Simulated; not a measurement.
## A computed series for Ni3Sn: response to strain

The parent structure is Ni3Sn (space group Pmmn, No. 59; a = 4.208 Å, b = 5.258 Å, c = 4.490 Å; non-magnetic; a cell from a computed database, its experimental status unchecked). Axes: x, y, z lie along a, b, c of the conventional cell.

Strains are applied to the cell and any free atomic positions relax; under biaxial strain the out-of-plane vector relaxes too.

All numbers come from PBEsol/PAW, scalar-relativistic without spin-orbit coupling.

Notes on the quantities. energy relative to the base: free energy F; pressure: mean of the normal stresses, compression positive.

| case | energy relative to the base | pressure | volume per atom |
|---|---|---|---|
| base | 0 meV/atom | 0.0 GPa | 12.42 Å³ |
| biaxial strain +1.37 %, plane normal [001], relaxed out of plane | – | -2.3 GPa | 12.58 Å³ |
| isotropic strain −1.07 % | +7.9 meV/atom | 6.6 GPa | 12.02 Å³ |
| isotropic strain −0.16 % | +0.2 meV/atom | 0.9 GPa | 12.36 Å³ |
| uniaxial strain ε_zz = −1.47 % | +2.4 meV/atom | 2.9 GPa | 12.24 Å³ |

Without a gap, meshes like the base's 11×9×10 leave anisotropic stresses uncertain by several tenths of a GPa, and small strain energies with them. Whether these cells are dynamically stable was not tested. Seeded moments were not kept for the base. All final runs are without spin polarisation.
